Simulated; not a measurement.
## Mg3Sb2: pressure series

Base system: Mg₃Sb₂ (space group P-3m1, No. 164; a = 4.596 Å, c = 7.272 Å).

Cell and atoms are relaxed at each pressure.

Levels (PAW): PBE (420 eV, no spin-orbit coupling); r2SCAN (500 eV, scalar-relativistic without spin-orbit coupling).

The base cell above is that of PBE; each level relaxes its own structures.

| case | lattice parameter a, PBE | lattice parameter a, r2SCAN |
|---|---|---|
| pressure −2 GPa | 4.673 Å | 4.635 Å |
| pressure −1 GPa | 4.632 Å | 4.599 Å |
| pressure 0.3 GPa | 4.586 Å | 4.558 Å |
| pressure 0.7 GPa | 4.573 Å | 4.546 Å |
| pressure 1.5 GPa | 4.548 Å | 4.524 Å |
| pressure 3 GPa | 4.506 Å | 4.485 Å |
| pressure 5 GPa | 4.457 Å | 4.440 Å |
| pressure 7.5 GPa | 4.404 Å | 4.390 Å |
| pressure 10 GPa | 4.357 Å | 4.346 Å |

PBE lies above r2SCAN in every row, by 0.011 Å to 0.038 Å. They put the cases in the same order.

Load acts through the strain it causes; cell and atoms are relaxed under it. No phonon test of stability was made. No other phases were tried under pressure. All final runs are without spin polarisation.
